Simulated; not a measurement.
ZrO₂ (Pnma, No. 62, 12 atoms in the cell; start mp-963; a measured phase of this formula has another space group), treated with PBE0 (PAW).

Run with plane-wave cutoff 500 eV, 4×6×4 k mesh (along the axes of the cell as run), gaussian smearing 0.02 eV, scalar-relativistic PAW data made under PBE.

Cell (relaxed with r²SCAN):

```cif
data_O8Zr4
_chemical_formula_sum 'Zr4 O8'
_space_group_name_H-M_alt 'Pnma'
_space_group_IT_number 62
_space_group_name_Hall '-P 2ac 2n'
_cell_length_a 5.57711
_cell_length_b 3.34971
_cell_length_c 6.49684
_cell_angle_alpha 90.000
_cell_angle_beta 90.000
_cell_angle_gamma 90.000
loop_
_space_group_symop_operation_xyz
  'x, y, z'
  '-x, -y, -z'
  '-x+1/2, -y, z+1/2'
  'x+1/2, y, -z+1/2'
  'x+1/2, -y+1/2, -z+1/2'
  '-x+1/2, y+1/2, z+1/2'
  '-x, y+1/2, -z'
  'x, -y+1/2, z'
loop_
_atom_site_label
_atom_site_type_symbol
_atom_site_symmetry_multiplicity
_atom_site_Wyckoff_symbol
_atom_site_fract_x
_atom_site_fract_y
_atom_site_fract_z
_atom_site_occupancy
Zr1 Zr 4 c 0.25221 0.25000 0.39140 1
O1 O 4 c 0.02341 0.25000 0.66013 1
O2 O 4 c 0.13944 0.25000 0.07570 1
```

Task: Estimate the band gap that the calculation returns.

Result: 
- band gap = 5.19 eV (on the SCF k mesh)

Note: cell and atoms aren't relaxed at this level (largest force component 0.10 eV/Å, pressure -3.3 GPa).

Spin–orbit coupling is not included.

Computed values are for the static lattice.

A start named mp-… is a Materials Project structure, which need not be a measured phase.

The program is a quantum-chemistry and plane-wave code.
